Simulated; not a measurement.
(MgO)14/(ZnO)2 wurtzite (0001) superlattice on GaN (MgO held in this type, which need not be the stable form), space group P3m1.

```
CELL_PARAMETERS angstrom
      3.21814     0.00000     0.00000
     -1.60907     2.78699     0.00000
      0.00000     0.00000    42.35635
ATOMIC_POSITIONS crystal
  Mg 0.33333 0.66667 0.99887
  O  0.33333 0.66667 0.04593
  Mg 0.66667 0.33333 0.06129
  O  0.66667 0.33333 0.10832
  Mg 0.33333 0.66667 0.12367
  O  0.33333 0.66667 0.17070
  Mg 0.66667 0.33333 0.18605
  O  0.66667 0.33333 0.23308
  Mg 0.33333 0.66667 0.24843
  O  0.33333 0.66667 0.29545
  Mg 0.66667 0.33333 0.31081
  O  0.66667 0.33333 0.35783
  Mg 0.33333 0.66667 0.37318
  O  0.33333 0.66667 0.42021
  Mg 0.66667 0.33333 0.43556
  O  0.66667 0.33333 0.48259
  Mg 0.33333 0.66667 0.49794
  O  0.33333 0.66667 0.54496
  Mg 0.66667 0.33333 0.56032
  O  0.66667 0.33333 0.60734
  Mg 0.33333 0.66667 0.62269
  O  0.33333 0.66667 0.66972
  Mg 0.66667 0.33333 0.68507
  O  0.66667 0.33333 0.73210
  Mg 0.33333 0.66667 0.74745
  O  0.33333 0.66667 0.79448
  Mg 0.66667 0.33333 0.80991
  O  0.66667 0.33333 0.85704
  Zn 0.33333 0.66667 0.87356
  O  0.33333 0.66667 0.92084
  Zn 0.66667 0.33333 0.93705
  O  0.66667 0.33333 0.98426
```

The numbers are results of PBE (plane waves to 420 eV, PAW), not measurements. No spin–orbit coupling; PBE gaps are too small against experiment. Its k-point mesh 9×9×1, Fermi–Dirac width 0.01 eV.

### Question
List the levels next to the gap at Γ of this cell's own (folded) zone, from the top of the valence band (the table ends after a fixed count of bands, which can cut a degenerate set).

### Answer
```csv
band,E − E_v (eV)
v4,-0.373
v3,-0.373
v2,0.000
v1,0.000
c1,1.784
c2,2.665
c3,2.781
c4,3.235
```
